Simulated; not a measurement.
Base system: CdS in the zinc blende structure (space group F-43m, No. 216).

```
CdS
1.0
    0.00000     2.91212     2.91212
    2.91212     0.00000     2.91212
    2.91212     2.91212     0.00000
Cd S
1 1
Direct
  0.00000   0.00000   0.00000
  0.25000   0.25000   0.25000
```

Cartesian axes are those of the cell as printed.

Level of theory: PBEsol (PAW, no SOC).

Strains are applied to the cell and any free atomic positions relax.

One change was made to it. Results:

| quantity | base | after |
|---|---|---|
| band gap | 1.01 eV | 0.99 eV |
| energy relative to the base (free energy F) | 0 meV/atom | +0.3 meV/atom |
| valence-band top at Γ (three highest levels, from the VBM) | 0.00, 0.00, 0.00 eV | 0.00, -0.02, -0.04 eV |

Task: Name the change that was made.
A) tensor shear ε_xy = +2.00 %
B) tensor shear ε_xy = +0.57 %
C) tensor shear ε_xy = +1.71 %
D) tensor shear ε_xy = +1.43 %

Result: B, tensor shear ε_xy = +0.57 %. For comparison, the energy relative to the base in the other runs: tensor shear ε_xy = +1.71 % gives +2.4 meV/atom; tensor shear ε_xy = +2.00 % gives +3.2 meV/atom; tensor shear ε_xy = +1.43 % gives +1.7 meV/atom.

No phonon test of stability was made.
